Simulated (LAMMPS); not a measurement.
Consider a symmetric tilt boundary about [001] in Cu (fcc), boundary plane (410) in molecular dynamics.

Computed with classical MD, pair style eam, the elements' _u3.eam files (universal-3 set of Foiles, Baskes and Daw), run in LAMMPS.

Σ17, energy 0.89 J/m² at 0 K; heated in steps, 60 ps sampled at each, free outer surfaces; steps at which the grains lost their order are left out.

```json
[
 {"T (K)": "679", "disordered width (Å)": "1.6", "disordered share in the grains": "0.00"},
 {"T (K)": "951", "disordered width (Å)": "3.1", "disordered share in the grains": "0.00"},
 {"T (K)": "1086", "disordered width (Å)": "[?]", "disordered share in the grains": "0.00"},
 {"T (K)": "1222", "disordered width (Å)": "[?]", "disordered share in the grains": "0.01"}
]
```

**Question.** What belongs in the gaps?

**Answer.** 
- 1222, disordered width (Å): 7.4
- 1086, disordered width (Å): 4.3
